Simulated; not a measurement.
A user runs the unnamed code on a sheet of TiS2 (3 atoms in the cell) and asks whether the run is sound. The aim is a self-consistent single point with DFT, PBE, plane waves, PAW files.

Cell that was meant: a = 3.3833 Å, b = 3.3833 Å, c = 16.7837 Å, α = 90.00°, β = 90.00°, γ = 120.00°.

Part of the input:

Unnamed-code input:
```yaml
# TiS2
crystal:
  lattice:
    - [6.393603, 0.000000, 0.000000]
    - [-3.196801, 5.537020, 0.000000]
    - [0.000000, 0.000000, 31.716610]
  atoms:
    - { symbol: Ti, position: [0.000000, 0.000000, 0.500000] }
    - { symbol: S, position: [0.333333, 0.666667, 0.582929] }
    - { symbol: S, position: [0.666667, 0.333333, 0.417071] }
basis:
  ecutwfc: 420.0
kpoints:
```

Output, abridged:

```
   [... lines left out ...]
Space group: P-3m1 (ITA 164), of the structure as read, at distance tolerance 1.0e-4 Å
k-points: 7 of 36
Initial density: superposition of atomic densities (neutral atoms …
Initial wavefunctions: pseudopotential atomic-orbital guess
Eigensolver: davidson
Functional: x = pbe(κ = 0.804, μ = 0.2195149727645171), c = pbe(β = 0.06672455060314922)
SCF iter   1: F=—  HF=-4299.993140 eV  |F-HF|=—  |Δ(HF+E_count)|=         —  Δρ=3.87e-2  dr2=6.91e1  ethr=3.10e-3  ⟨swp⟩=5.9  Hψ=508  notcnv=0
all-band conjugate gradients solve this SCF's bands
preconditioner: auto → Resta (q_TF=auto, 1.437 Å⁻¹)
   [... lines left out ...]
SCF iter  29: F=—  HF=-4292.574259 eV  |F-HF|=—  |Δ(HF+E_count)|=   2.77e-6  S|Δr|=    0.00e0  Δρ=7.83e-5  dr2=1.81e-4  ethr=1.32e-7  ⟨swp⟩=1.0  Hψ=140  notcnv=0
SCF iter  30: F=—  HF=-4292.574260 eV  |F-HF|=—  |Δ(HF+E_count)|=   2.56e-7  S|Δr|=    0.00e0  Δρ=2.13e-5  dr2=1.07e-5  ethr=1.32e-7  ⟨swp⟩=1.0  Hψ=140  notcnv=0
SCF iter  31: F=-4292.574260 eV  HF=-4292.574260 eV  |F-HF|=2.41e-8  |Δ(HF+E_count)|=   6.34e-8  S|Δr|=    0.00e0  Δρ=3.46e-6  dr2=9.67e-8  ethr=4.17e-10  ⟨swp⟩=3.0  Hψ=474  notcnv=0
SCF 1 converged in 31 iterations: F = -4292.574260 eV  dr2 = 9.67e-8
Stability not checked (fill_not_monotonic)
Free energy (F): -4292.574260 eV
Internal energy: -4292.640276 eV  (E = F + TS)
E sigma→0 (E₀):  -4292.590764 eV
Entropy (-TS):   0.066017 eV (22.006 meV/atom)
Fermi energy:    -5.628602 eV
--- Forces (eV/Å), atoms counted from 1 ---
  atom   1  Ti    -0.00000000     0.00000000     0.00000000
  atom   2  S     -0.00000000    -0.00000000    -1.03562967
  atom   3  S      0.00000000     0.00000000     1.03562967
--- Stress (GPa, compression-positive) ---
       -0.707029       0.000000      -0.000000
        0.000000      -0.707029      -0.000000
       -0.000000      -0.000000      -0.777397
  P = ⅓ Tr σ = -0.7305 GPa (-7.305 kbar)
  The stress holds the Pulay correction. Without it, at fixed plane waves, as pw.x and ABINIT print it: P = -0.7309 GPa
```

Problem. Is this run sound? If not, what is wrong?

Solution. The run is not sound. The fault is this: lattice typed in bohr, read as angstrom. Bohr and ångström differ by a factor of 1.89; the cell that the program reads is then far too large or far too small. To fix it, give the lengths in the unit that the key or card expects. The run converged in 31 iterations without an error; against the sound input the free energy rises by 5.02 eV/atom and the largest force goes from 0.529 to 1.036 eV/Å.

The sound input it was made from differs as follows (other fixes are possible):
```diff
-    - [6.393603, 0.000000, 0.000000]
-    - [-3.196801, 5.537020, 0.000000]
-    - [0.000000, 0.000000, 31.716610]
+    - [3.383349, 0.000000, 0.000000]
+    - [-1.691674, 2.930065, 0.000000]
+    - [0.000000, 0.000000, 16.783707]
```

With that input, the run converged in 10 iterations: free energy E − TS (on the zero of these files) -4307.6373 eV; Fermi level (on the code's own zero) -1.03 eV; pressure averaged over the cell with its vacuum 1.33 GPa; largest force (vector length) 0.529 eV/Å (DFT, PBE, plane waves, PAW files).

On the sound input: the starting cell was generated: these elements placed on a structure prototype, without a prior relaxation; it need not be a known phase or ordering of this composition. Its lattice was rescaled in the plane by a random factor within 2.5 % of one. Spin polarisation is off, so a magnetic state, if there is one, cannot be reached.
